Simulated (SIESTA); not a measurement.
Worked example: self-consistent single point of a sheet of Te₂Pt (3 atoms in the cell) in SIESTA.

Computed with GGA PBEsol, numerical atomic orbitals DZP, PseudoDojo PBEsol standard norm-conserving potentials (rewritten from UPF to PSML) run with SIESTA 5.4.2.

```
Te2Pt
1.0
    4.01356     0.00000     0.00000
   -2.00678     3.47585     0.00000
    0.00000     0.00000    17.26327
Pt Te
1 2
Direct
  0.00000   0.00000   0.50000
  0.33333   0.66667   0.59452
  0.66667   0.33333   0.40548
```

Reference input (self-consistent single point, DFT, GGA PBE, numerical atomic orbitals DZP, PseudoDojo PBE standard norm-conserving potentials (rewritten from UPF to PSML)): XC.functional = GGA; XC.authors = PBE; potentials = PseudoDojo PBE standard; PAO.BasisSize = DZP; PAO.EnergyShift = 0.01 Ry; MeshCutoff = 300 Ry; kgrid.MonkhorstPack = 8 8 1; OccupationFunction = FD; ElectronicTemperature = 1160.45 K; MaxSCFIterations = 150; SCF.Mixer.Method = Pulay; SCF.Mixer.Weight = 0.1. This run's input differs from it in these lines:

```diff
@@ -1,2 +1,2 @@
-# files in the folder: Pt.psml Te.psml (PseudoDojo PBE standard)
+# files in the folder: Pt.psml Te.psml (PseudoDojo PBEsol standard)
 SystemName  Te2Pt
@@ -24,3 +24,3 @@
 XC.functional                GGA
-XC.authors                   PBE
+XC.authors                   PBEsol
 PAO.BasisSize                DZP
```

The program printed (abridged):

```
        iscf     Eharris(eV)        E_KS(eV)     FreeEng(eV)     dDmax    Ef(eV) dHmax(eV)
   scf:    1    -9174.815593    -9218.822634    -9218.831215  0.717771 -1.724305 35.008521
   scf:    2    -9250.090902    -9238.327966    -9238.337902  0.269702 -3.110289 13.446102
   scf:    3    -9242.422333    -9241.496247    -9241.526688  0.164606 -3.535584  1.704851
   scf:    4    -9242.047282    -9241.819444    -9241.855946  0.108064 -3.534107  1.218829
   scf:    5    -9241.866519    -9241.866992    -9241.904564  0.095599 -3.566503  0.582255
   [... 2 lines left out ...]
   scf:    8    -9241.886682    -9241.886198    -9241.922798  0.006799 -3.666126  0.015483
   scf:    9    -9241.886228    -9241.886214    -9241.922796  0.000360 -3.665578  0.023219
   scf:   10    -9241.886144    -9241.886184    -9241.922807  0.000431 -3.667017  0.001427
   scf:   11    -9241.886180    -9241.886182    -9241.922807  0.000045 -3.666738  0.000177
SCF Convergence by DM+H criterion
max |DM_out - DM_in|         :     0.0000451344
max |H_out - H_in|      (eV) :     0.0001773250
SCF cycle converged after 11 iterations

Using DM_out to compute the final energy and forces

siesta: E_KS(eV) =            -9241.8862

siesta: E_KS - E_eggbox =     -9241.8862

siesta: Atomic forces (eV/Ang):
     1   -0.000000    0.000000    0.000000
     2   -0.000053    0.000030   -2.066394
     3    0.000053   -0.000030    2.066393
   Tot    0.000000    0.000000    0.000000
   Max    2.066394
   Res    0.974107    sqrt( Sum f_i^2 / 3N )
   Max    2.066394    constrained

Stress tensor Voigt[x,y,z,yz,xz,xy] (kbar):       36.48       36.59       44.69       -0.00        0.00        0.10
(Free)E + p*V (eV/cell)    -9247.8235
Target enthalpy (eV/cell)    -9241.9228

   [... lines left out ...]
siesta: FreeEng =     -9241.922807
   [... lines left out ...]

siesta: Cell volume =        240.832152 Ang**3

siesta: Pressure (static):
siesta:                Solid            Molecule  Units
siesta:          -0.00026685         -0.00016520  Ry/Bohr**3
siesta:          -0.02450117         -0.01516815  eV/Ang**3
siesta:         -39.25519675        -24.30205559  kBar

siesta: Electric dipole (a.u.)  =    0.000000    0.000000    0.000000
siesta: Electric dipole (Debye) =    0.000000    0.000000    0.000000
```

The run converged in 11 iterations. Against the reference run the largest force goes from 1.660 to 2.066 eV/Å and the gap on the mesh goes from 0.112 to 0.102 eV.

The starting cell was generated: these elements placed on a structure prototype, without a prior relaxation; it need not be a known phase or ordering of this composition. Spin-orbit coupling is off. Spin polarisation is off. Values carry the incompleteness of an atom-centred basis. Forces in this geometry exceed 1 eV/Å.
